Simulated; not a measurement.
# Response to strain in K2TiF6

The parent structure is K2TiF6 (space group P-3m1, No. 164; a = 5.7009 Å, c = 4.6034 Å). Axes: x lies along a and z along c of the hexagonal cell.

Strains are applied to the cell and any free atomic positions relax; under biaxial strain the out-of-plane vector relaxes too.

The values are results of an electronic-structure code, r2SCAN, PAW, cutoff 500 eV, scalar-relativistic without spin-orbit coupling, not measurements.

Notes on the quantities. energy relative to the base: free energy F.

```csv
change,energy relative to the base,volume per atom,width of the top valence band,band gap
base,0 meV/atom,14.40 Å³,0.18 eV,5.48 eV
"biaxial strain −2.28 %, plane normal [001], relaxed out of plane",(withheld),14.00 Å³,0.21 eV,5.52 eV
"biaxial strain +1.49 %, plane normal [001], relaxed out of plane",(withheld),14.68 Å³,0.18 eV,5.44 eV
"biaxial strain +3.05 %, plane normal [001], relaxed out of plane",+5.8 meV/atom,15.00 Å³,0.15 eV,5.41 eV
isotropic strain −5.99 %,+67 meV/atom,11.96 Å³,0.27 eV,5.57 eV
isotropic strain −2.85 %,+13 meV/atom,13.20 Å³,0.20 eV,5.51 eV
isotropic strain +1.27 %,+2.1 meV/atom,14.95 Å³,0.16 eV,(withheld)
```

Task: Fill in the withheld entries from the trend.

Result: 
- biaxial strain −2.28 %, plane normal [001], relaxed out of plane, energy relative to the base: +3.7 meV/atom
- biaxial strain +1.49 %, plane normal [001], relaxed out of plane, energy relative to the base: +1.5 meV/atom
- isotropic strain +1.27 %, band gap: 5.47 eV

Stability against distortions was not tested. All final runs are without spin polarisation.
